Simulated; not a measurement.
For Bi (within 0.1 Å of Pmma, No. 51, 2 atoms in the cell; start mp-1096851; another form than the element's usual one), LDA (PAW) gives:

| Quantity | Value |
|---|---|
| bulk modulus B0 | 53.9 GPa |
| cohesive energy | 3.45 eV/atom |

Question: What does r²SCAN (PAW) give for the same quantities?

Answer: 
- bulk modulus: 51.0 GPa (falls by 5.4 %)
- cohesive energy: 2.22 eV/atom (decreases by 1.23 eV/atom)

Changes are worked out from the printed values.

Unless a cell is named, each level is at its own relaxed cell (LDA 32.62, r²SCAN 34.44 Å³/atom).

Levels without +SOC leave out spin–orbit coupling, which shifts energies and cells of such heavy elements.

Caveats: the bulk modulus is −V dP/dV from two cells at ±2 % in volume, whose shape and atoms moved under LDA but stayed as in the uniformly scaled cell under r²SCAN, so the small change between the levels may partly come from this; the relaxation could not lower the start's symmetry, so the cell can be a saddle point above a distorted one (LDA, r²SCAN). The program's density-functional and Hartree–Fock values are scalar-relativistic unless marked +SOC, with PAW data made under PBE.

A start named mp-… is a Materials Project structure, which need not be a measured phase.
